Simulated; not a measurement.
By hand: formation energy of Li4Si23 (Pm-3n) from the elements

This concerns the formation energy of Li4Si23 (Pm-3n) from the elements. Reaction: 4 Li (bcc) + 23 Si (diamond) → Li4Si23 (Pm-3n). Negative: the products are lower in energy. The value is per atom of the solid.

Li4Si23 (Pm-3n), 54 atoms in the cell; this is a hypothetical clathrate built by hand that this text hasn't matched to a measured one. Symmetry holds the Li atoms at the centres of the Si cages; moves off-centre, which could lower the energy, weren't tried. Conventional cell: a = b = c = 10.1876 Å, α = β = γ = 90.00°.

Method: PAW, neutral cells at 0 K with nuclei at rest, on structures from PBE. The program runs with its default PAW set. Other levels take these structures. The lattices are those relaxed with PBE, so at other levels the solids can be strained, which adds to the spread. Larger cells are relaxed from a start prepared with the learned potential CHGNet, on a coarser mesh till forces fall under 0.03 eV/Å, which some starts already meet. A dispersion term (D3(BJ), or D4 for r2SCAN) was computed beside these levels and is taken off wherever the name lacks it.

Total energies of the cells in eV, at zero smearing width. They compare only within one column; the weights balance every element.

```csv
cell,atoms,weight,r2SCAN,LDA
Li4Si23 (Pm-3n),54,+1,-31034.69749,-29609.30011
Li (bcc),1,−8,-205.13307,-201.63615
Si (diamond),2,−23,-1278.13039,-1217.27963
```

r2SCAN: (-31034.69749) − 8 × (-205.13307) − 23 × (-1278.13039) = 3.366 eV; dividing by 54 atoms gives 0.06 eV/atom.

LDA: (-29609.30011) − 8 × (-201.63615) − 23 × (-1217.27963) = 1.221 eV; dividing by 54 atoms gives 0.02 eV/atom.

What follows from the r2SCAN value: A formula unit of Li4Si23 has 27 atoms, so it forms with 0.0623 × 27 = 1.682 eV, or 162.3 kJ/mol at 96.485 kJ/mol per eV.
